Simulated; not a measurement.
**CeO2: biaxial strain −1.94 %, plane normal [110], relaxed out of plane**

The reference is CeO₂ in the fluorite structure (space group Fm-3m, No. 225; a = 5.4645 Å). Axes: x, y, z lie along the cube axes.

It is then changed as follows: compressive biaxial strain of 1.94 % in the plane normal to [110], as in epitaxy on a mismatched substrate; the out-of-plane cell vector and the atoms relax.

Method: PBE (PAW; 420 eV plane waves; without spin-orbit coupling), earlier PAW set. Γ-centred 10×10×10 mesh, Fermi–Dirac width 0.05 eV.

```tsv
quantity	base	changed	shift
volume per atom	13.60 Å³	13.35 Å³	-0.25 Å³
space group	Fm-3m (No. 225)	Immm (No. 71)	–
shortest interatomic distance	236.6 pm	232.4 pm	-4.25 pm
energy relative to the base (free energy F)	0 meV/atom	+8.7 meV/atom	+8.7 meV/atom
pressure (mean of the normal stresses, compression positive)	0.01 GPa	3.60 GPa	+3.59 GPa
band gap	1.87 eV	1.89 eV	+0.02 eV
gap character	–	indirect, Σ₀–Γ (38 % along) → S	–
out-of-plane strain	–	+2.07 %	–
ratio −ε⊥/ε∥	–	1.06	–
mean in-plane stress (compression positive)	–	+5.4 GPa	–
```

Whether these cells are dynamically stable was not tested. Starting moments died away, wholly or in part, for the base; another magnetic solution may exist. The final runs are not spin-polarised. Labels are those of the standard path for the cell's own space group.
